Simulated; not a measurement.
**LiF under load (space group I4/mmm): band-edge transport data**

Consider the following.

```yaml
crystal:
  lattice:
    - [0.00000, 1.98732, 2.01615]
    - [1.98732, 0.00000, 2.01615]
    - [1.98732, 1.98732, 0.00000]
  atoms:
    - { symbol: Li, position: [0.00000, 0.00000, 0.00000] }
    - { symbol: F, position: [0.50000, 0.50000, 0.50000] }
```

Calculation: PBE, rigid bands (plane waves, PAW, scalar-relativistic). Condition of this run: biaxial stress in (001) of 1.2 GPa (compression positive) (the target of the relaxation). Cell: cell and atoms relaxed with PBEsol, then loaded as said.

| Property | Value |
|---|---|
| band gap | 9.30 eV |
| electron conductivity mass (300 K, dilute) | 0.92 mₑ |
| hole conductivity mass (300 K, dilute) | 3.6 mₑ |
| effective density of states N_c (300 K) | 2.2e19 cm⁻³ |
| effective density of states N_v (300 K) | 1.1e21 cm⁻³ |
| density-of-states mass, electrons | 0.92 mₑ |
| density-of-states mass, holes | 12.5 mₑ |
| Seebeck coefficient, n-type 1e19 cm⁻³, 300 K | -285 μV/K |
| best n-type power factor at 300 K for τ = 10 fs (best axis; densities from 1e16 to 1e21 cm⁻³ tried, whether or not they can be reached) | 3.9 μW/(cm·K²) at 1e20 cm⁻³ |
| Seebeck coefficient, p-type 1e19 cm⁻³, 300 K | 650 μV/K |

Rigid bands; masses and Seebeck coefficients take one relaxation time τ for all states and one kind of carrier; polarons and phonon drag are left out. Spin-orbit coupling is left out. Geometry: cell and atoms relaxed with PBEsol.
